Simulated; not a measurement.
KMgH3 (Pm-3m, No. 221, 5 atoms in the cell; start mp-23737), treated with PBEsol (plane waves, PAW).

Numerical settings: plane-wave cutoff 500 eV, 10×10×10 k mesh, Fermi–Dirac smearing 0.05 eV, scalar-relativistic PAW data made under PBE.

Cell (relaxed at this level):

Space group Pm-3m (No. 221); a = b = c = 3.9761 Å, α = β = γ = 90.00°

```json
[
 {"atom": "K", "site": "1a", "symmetry": "m-3m", "x": "0.0000", "y": "0.0000", "z": "0.0000"},
 {"atom": "Mg", "site": "1b", "symmetry": "m-3m", "x": "0.5000", "y": "0.5000", "z": "0.5000"},
 {"atom": "H", "site": "3c", "symmetry": "4/mm.m", "x": "0.0000", "y": "0.5000", "z": "0.5000"}
]
```

Q: Predict the band gap.

A: 
- band gap = 2.36 eV (on the SCF k mesh)

Note: the relaxation could not lower the start's symmetry, so the cell can be a saddle point above a distorted one.

A start named mp-… is a Materials Project structure, which need not be a measured phase.

The program is a quantum-chemistry and plane-wave code.
